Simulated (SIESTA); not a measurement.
Band structure of Y2C (P1, 3 atoms in the cell).

```
CELL_PARAMETERS angstrom
      1.81014     1.04508     6.11692
     -1.81014     1.04508     6.11692
      0.00000    -2.09016     6.11692
ATOMIC_POSITIONS crystal
  Y  0.77124 0.73850 0.71414
  Y  0.27971 0.25504 0.24502
  C  0.94905 0.00647 0.04084
```

Method of the run: GGA PBEsol, numerical atomic orbitals TZP, PseudoDojo PBEsol standard norm-conserving potentials (rewritten from UPF to PSML) (SIESTA).

Settings: XC.functional = GGA; XC.authors = PBEsol; potentials = PseudoDojo PBEsol standard; PAO.BasisSize = TZP; PAO.EnergyShift = 0.01 Ry; MeshCutoff = 350 Ry; kgrid.MonkhorstPack = 6 6 6; OccupationFunction = MP; OccupationMPOrder = 0; ElectronicTemperature = 272 meV; MaxSCFIterations = 150; SCF.Mixer.Method = Pulay; SCF.Mixer.Weight = 0.2; SCF.Mixer.History = 6.

The starting cell comes from a database of computed structures (which also holds hypothetical and non-ambient phases and stackings), without a prior relaxation at this level. Its atoms were displaced at random from the sites of space group no. 166. Values carry the incompleteness of an atom-centred basis.

Levels in eV from the Fermi level, bands 10 to 15:
```csv
point,10,11,12,13,14,15
Γ,-3.45,-1.99,-1.40,-1.30,1.90,1.99
L,-2.97,-1.67,-1.28,-0.27,-0.06,0.81
B1,-2.38,-2.29,-1.41,0.04,0.56,1.18
B,-2.37,-2.29,-1.43,0.06,0.45,1.26
Z,-3.99,-1.35,-1.32,-0.70,0.96,2.06
X,-2.35,-2.29,-1.41,0.04,0.53,1.22
Q,-2.36,-2.29,-1.40,0.04,0.50,1.28
F,-3.29,-1.56,-1.41,-0.36,-0.07,1.34
P1,-3.19,-1.58,-1.40,-0.29,-0.16,1.13
P,-3.20,-1.60,-1.37,-0.36,-0.15,1.19
```

Bands cross the Fermi level along this path, so the cell is metallic at this level.

Higher empty bands are left out: an atom-centred basis made for the valence describes them poorly.
